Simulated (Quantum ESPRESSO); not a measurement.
Worked example: self-consistent single point of a (001) slab of TiAl3 (cut from a parent of space group no. 139; 8 atoms in the cell) in Quantum ESPRESSO.

Method of the run: PBE, PseudoDojo standard norm-conserving (PBE) pseudopotentials (plane waves; Quantum ESPRESSO).

```
Al3Ti
1.0
    3.82221     0.00000     0.00000
    0.00000     3.82221     0.00000
    0.00000     0.00000    16.42100
Ti Al
2 6
Direct
  0.00391   0.00030   0.69723
  0.49080   0.49965   0.43368
  0.50232   0.49973   0.69530
  0.99828   0.49348   0.30391
  0.50931   0.99625   0.30384
  0.00352   0.00731   0.43533
  0.49746   0.00696   0.56483
  0.99441   0.49633   0.56588
```

Reference input (self-consistent single point, DFT, PBE, plane waves, PseudoDojo standard norm-conserving (PBE) pseudopotentials): ecutwfc = 85 Ry; occupations = smearing; smearing = cold; degauss = 0.019992 Ry; mixing_mode = local-TF; potentials = {Ti: Ti.upf, Al: Al.upf}; K_POINTS = automatic 5 5 1 0 0 0; tefield = true; dipfield = true; edir = 3; emaxpos = 0.971; eopreg = 0.05. This run's input differs from it in these lines:

```diff
@@ -16,2 +16,3 @@
    degauss = 0.019992
+   nbnd = 21
    edir = 3
```

Log, with long lists cut:

```
     Self-consistent Calculation

     iteration #  1     ecut=    85.00 Ry     beta= 0.30

     Adding external electric field

     Computed dipole along edir(3) :
        Dipole               -0.0035 Ry au,         -0.0089 Debye
        Dipole field         -0.0000 Ry au,

        Potential amp.        0.0016 Ry
        Total length         29.4796 bohr

     total energy              =    -265.24036783 Ry
     estimated scf accuracy    <       1.77228129 Ry

     iteration #  2     ecut=    85.00 Ry     beta= 0.30

     Adding external electric field

     Computed dipole along edir(3) :
   [... lines left out ...]

        Potential amp.        0.0027 Ry
        Total length         29.4796 bohr

     total energy              =    -265.20456242 Ry
     estimated scf accuracy    <       0.00018528 Ry

     iteration #100     ecut=    85.00 Ry     beta= 0.30

     Adding external electric field

     Computed dipole along edir(3) :
        Dipole               -0.0032 Ry au,         -0.0081 Debye
        Dipole field         -0.0000 Ry au,

        Potential amp.        0.0015 Ry
        Total length         29.4796 bohr

     total energy              =    -265.20456202 Ry
     estimated scf accuracy    <       0.00112346 Ry
     End of self-consistent calculation

     convergence NOT achieved after 100 iterations: stopping

   JOB DONE.
```

The run ended unconverged after 100 iterations.  The full log also holds: “c_bands:  2 eigenvalues not converged”. The full log also holds: “c_bands:  3 eigenvalues not converged”.

The starting cell comes from a database of computed structures (which also holds hypothetical and non-ambient phases and stackings), without a prior relaxation at this level. The slab is cut from that crystal, and its faces are unrelaxed. Its atoms were displaced at random.

Cost on one core of a shared machine: roughly 20 min.
